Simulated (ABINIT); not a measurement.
## Input and output of a self-consistent single point for AlN (F-43m, 2 atoms in the cell) (ABINIT)

Method of the run: PBEsol, norm-conserving pseudopotentials (PseudoDojo nc-sr-04 PBEsol standard) (plane waves; ABINIT).

Input:

```
# AlN, PseudoDojo nc-sr-04 PBEsol standard
pp_dirpath "./"
pseudos "Al.upf, N.upf"
acell 3*1.0
rprim
         0.0000000000    4.1591927140    4.1591927140
         4.1591927140   -0.0000000000    4.1591927140
         4.1591927140    4.1591927140   -0.0000000000
natom 2
ntypat 2
znucl 13 7
typat 1 2
xred
         0.0000000000    0.0000000000    0.0000000000
         0.2500000000    0.2500000000    0.2500000000
ecut 42 Ha
occopt 3
tsmear 0.05 eV
nband 9
kptopt 1
ngkpt 8 8 8
nshiftk 1
shiftk 0 0 0
nstep 60
tolvrs 1.0e-10
prtwf 0
prtden 0
```

Log, with long lists cut:

```
 Symmetries : space group F-4 3 m (#216); Bravais cF (face-center cubic)

 -outvars: echo values of preprocessed input variables --------
            acell      1.0000000000E+00  1.0000000000E+00  1.0000000000E+00 Bohr
             ecut      4.20000000E+01 Hartree
              ixc     -116133
         kptrlatt        8    0    0      0    8    0      0    0    8
          kptrlen      4.70558940E+01
            natom           2
            nband           9
            ngfft          36      36      36
             nkpt          29
            nstep          60
             nsym          24
           ntypat           2
           occopt           3
            rprim      0.0000000000E+00  4.1591927140E+00  4.1591927140E+00
                       4.1591927140E+00 -0.0000000000E+00  4.1591927140E+00
                       4.1591927140E+00  4.1591927140E+00 -0.0000000000E+00
          spgroup         216
           tolvrs      1.00000000E-10
           tsmear      1.83746627E-03 Hartree
            typat      1  2
             xred      0.0000000000E+00  0.0000000000E+00  0.0000000000E+00
                       2.5000000000E-01  2.5000000000E-01  2.5000000000E-01
            znucl       13.00000    7.00000

== DATASET  1 ==================================================================

 Real(R)+Recip(G) space primitive vectors, cartesian coordinates (Bohr,Bohr^-1):
 R(1)=  0.0000000  4.1591927  4.1591927  G(1)= -0.1202156  0.1202156  0.1202156
 R(2)=  4.1591927  0.0000000  4.1591927  G(2)=  0.1202156 -0.1202156  0.1202156
 R(3)=  4.1591927  4.1591927  0.0000000  G(3)=  0.1202156  0.1202156 -0.1202156
 Unit cell volume ucvol=  1.4389878E+02 bohr^3
 Angles (23,13,12)=  6.00000000E+01  6.00000000E+01  6.00000000E+01 degrees

 getcut: wavevector=  0.0000  0.0000  0.0000  ngfft=  36  36  36
         ecut(hartree)=     42.000   => boxcut(ratio)=   2.09792

12 -116133 2 -1 1876                          pspcod,pspxc,lmax,lloc,mmax
     nproj     2     2     2

12 -116133 1 -1 1058                          pspcod,pspxc,lmax,lloc,mmax
     nproj     2     2     0

   4.76014333E+01                                ecore*ucvol(ha*bohr**3)

_setup2: Arith. and geom. avg. npw (full set) are    1871.283    1871.265

--- !BeginCycle
solver: {iscf: 7, nstep: 60, nline: 4, wfoptalg: 0, }
tolerances: {tolvrs: 1.00E-10, }
...

     iter   Etot(hartree)      deltaE(h)  residm     vres2
 ETOT  1  -12.603310242573    -1.260E+01 1.266E-01 7.125E+02
 ETOT  2  -12.639385629094    -3.608E-02 9.731E-03 5.762E+02
 ETOT  3  -12.762967689894    -1.236E-01 5.023E-03 1.373E+00
 ETOT  4  -12.763170920290    -2.032E-04 7.314E-04 1.072E-02
 ETOT  5  -12.763171731780    -8.115E-07 2.401E-04 8.782E-04
 ETOT  6  -12.763171846098    -1.143E-07 7.268E-05 3.589E-05
 ETOT  7  -12.763171854820    -8.722E-09 2.581E-05 2.729E-06
 ETOT  8  -12.763171855486    -6.659E-10 1.090E-05 1.442E-08
 ETOT  9  -12.763171855489    -3.540E-12 2.894E-06 2.225E-10
 ETOT 10  -12.763171855489     4.796E-14 1.746E-06 1.431E-12

 At SCF step   10       vres2   =  1.43E-12 < tolvrs=  1.00E-10 =>converged.

 Cartesian components of stress tensor (hartree/bohr^3)
  sigma(1 1)=  1.13492380E-04  sigma(3 2)=  0.00000000E+00
  sigma(2 2)=  1.13492380E-04  sigma(3 1)=  0.00000000E+00
  sigma(3 3)=  1.13492380E-04  sigma(2 1)=  0.00000000E+00

 ----iterations are completed or convergence reached----

 reduced coordinates (array xred) for    2 atoms
       0.000000000000      0.000000000000      0.000000000000
       0.250000000000      0.250000000000      0.250000000000
 cartesian forces (eV/Angstrom) at end:
    1     -0.00000000000000    -0.00000000000000     0.00000000000000
    2      0.00000000000000     0.00000000000000    -0.00000000000000
 frms,max,avg= 9.9603668E-29 1.5604896E-28   0.000E+00  0.000E+00  0.000E+00 e/A
 length scales=  1.000000000000  1.000000000000  1.000000000000 bohr
              =  0.529177208590  0.529177208590  0.529177208590 angstroms
 Fermi (or HOMO) energy (hartree) =   0.27150   Average Vxc (hartree)=  -0.39724
 Eigenvalues (hartree) for nkpt=  29  k points:
 kpt#   1, nband=  9, wtk=  0.00195, kpt=  0.0000  0.0000  0.0000 (reduced coord)
  -0.34251    0.20208    0.20208    0.20208    0.34600    0.65212    0.65212    0.65212
   0.84382
      occupation numbers for kpt#   1
   2.00000    2.00000    2.00000    2.00000    0.00000    0.00000    0.00000    0.00000
   0.00000
 prteigrs : prtvol=0 or 1, do not print more k-points.

--- !EnergyTerms
comment             : Components of total free energy in Hartree
kinetic             :  8.10402469438153E+00
hartree             :  2.80508542636670E+00
xc                  : -4.19040822532843E+00
Ewald energy        : -1.08160045707316E+01
psp_core            :  3.30798021193990E-01
local_psp           : -8.35133139322127E+00
non_local_psp       : -6.45335808149966E-01
internal            : -1.27631718554890E+01
'-kT*entropy'       : -3.08996116119889E-15
total_energy        : -1.27631718554890E+01
total_energy_eV     : -3.47303568630860E+02
band_energy         :  1.41542430269972E-01
...

-Cartesian components of stress tensor (GPa)         [Pressure= -3.3391E+00 GPa]
- sigma(1 1)=  3.33906055E+00  sigma(3 2)=  0.00000000E+00
- sigma(2 2)=  3.33906055E+00  sigma(3 1)=  0.00000000E+00
- sigma(3 3)=  3.33906055E+00  sigma(2 1)=  0.00000000E+00

 Calculation completed.
```

The run converged in 10 iterations.

The starting cell has typed, rounded lattice constants, without a prior relaxation at this level. Its lattice was rescaled by up to half a per cent. With a pressure of about -3 GPa the cell is away from its equilibrium volume at this level.
